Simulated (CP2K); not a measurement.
CP2K run on ZnGeP2 (I-42d, 8 atoms in the cell): self-consistent single point.

Method of the run: CP2K with PBE, GPW, DZVP-MOLOPT-SR-GTH basis, GTH-PBE potentials (GTH_POTENTIALS).

The change in words: lattice scaled by 0.98. Reference geometry:
```
ZnGeP2
1.0
    6.55745     0.00000     0.00000
    2.10159     6.21156     0.00000
   -4.32952    -3.10578     3.82225
Zn Ge P
2 2 4
Direct
  0.75000   0.25000   0.50000
  0.00000   0.00000   0.00000
  0.25000   0.75000   0.50000
  0.50000   0.50000   0.00000
  0.12956   0.62500   0.00456
  0.37500   0.37956   0.50456
  0.62044   0.12500   0.99544
  0.87500   0.87044   0.49544
```

Reference input (self-consistent single point, DFT PBE, GPW, DZVP-MOLOPT-SR-GTH basis, GTH-PBE potentials (GTH_POTENTIALS)): CUTOFF = 600 Ry; REL_CUTOFF = 50 Ry; SMEAR/METHOD = FERMI_DIRAC; ELECTRONIC_TEMPERATURE = 232.09 K; KPOINTS/SCHEME = MONKHORST-PACK 5 5 5; XC_FUNCTIONAL = PBE; Zn/BASIS_SET = DZVP-MOLOPT-SR-GTH; Zn/POTENTIAL = GTH-PBE-q12; Ge/BASIS_SET = DZVP-MOLOPT-SR-GTH; Ge/POTENTIAL = GTH-PBE-q4; P/BASIS_SET = DZVP-MOLOPT-SR-GTH; P/POTENTIAL = GTH-PBE-q5. This run's input differs from it in these lines:

```diff
@@ -63,4 +63,4 @@
     &CELL
-      ABC 6.55745300 6.55745246 6.55745299
-      ALPHA_BETA_GAMMA 131.31849938 131.31849598 71.30754032
+      ABC 6.42630300 6.42630263 6.42630332
+      ALPHA_BETA_GAMMA 131.31849780 131.31849367 71.30754041
       PERIODIC XYZ
```

Output, abridged:

```
 SCF WAVEFUNCTION OPTIMIZATION

  Step     Update method      Time    Convergence         Total energy    Change
     1 NoMix/Diag. 0.30E+00      -     1.62479213      -155.9510345531 -1.56E+02
     2 Broy./Diag. 0.30E+00      -     0.03281878      -155.4659980855  4.85E-01
     3 Broy./Diag. 0.30E+00      -     0.06690074      -155.0350000669  4.31E-01
     4 Broy./Diag. 0.30E+00      -     0.04403139      -154.9209522204  1.14E-01
     5 Broy./Diag. 0.30E+00      -     0.00588942      -155.1707628738 -2.50E-01
     6 Broy./Diag. 0.30E+00      -     0.00745770      -155.2898148254 -1.19E-01
   [... 5 lines left out ...]
    12 Broy./Diag. 0.30E+00      -     0.00001657      -155.3171357094  5.47E-05
    13 Broy./Diag. 0.30E+00      -     0.00000111      -155.3170901709  4.55E-05
    14 Broy./Diag. 0.30E+00      -     0.00000387      -155.3169948598  9.53E-05
    15 Broy./Diag. 0.30E+00      -     0.00000043      -155.3169810999  1.38E-05
  *** SCF run converged in    15 steps ***

  Overlap energy of the core charge distribution:               0.00000002803225
  Self energy of the core charge distribution:               -241.62075664466562
  Core Hamiltonian energy:                                     69.43871519173827
  Hartree energy:                                              44.16068446650928
  Exchange-correlation energy:                                -27.29562414148123
  Electronic entropic energy:                                  -0.00000000000000
  Fermi energy:                                                 0.22699755973704

  Total energy:                                              -155.31698109986704
  Total energy (extrapolated to T->0):                       -155.31698109986704

                     Mulliken Population Analysis

   [... lines left out ...]

 STRESS| Analytical stress tensor [bar]
 STRESS|                        x                   y                   z
 STRESS|      x        1.19148861615E+05  -1.06369486756E+03  -1.27542452384E+01
 STRESS|      y       -1.06369486756E+03   1.19868784096E+05  -9.09759308846E+00
 STRESS|      z       -1.27542452384E+01  -9.09759308846E+00   1.20629277461E+05
 STRESS| 1/3 Trace                                             1.19882307724E+05
```

The run converged in 15 iterations. Against the reference run the free energy goes up by 60.4 meV/atom, the pressure goes from 5.28 to 11.99 GPa, the largest force goes from 0.144 to 0.263 eV/Å and the gap on the mesh goes from 1.235 to 1.154 eV.

The starting cell comes from a database of computed structures (which also holds hypothetical and non-ambient phases and stackings), without a prior relaxation at this level. Its lattice was rescaled by a random factor within 2.5 % of one. For this run, on top of that: lattice scaled by 0.98. Values carry the incompleteness of an atom-centred basis. With a pressure of about 12 GPa the cell is away from its equilibrium volume at this level.

Cost on one core of a shared machine: roughly 2 min.
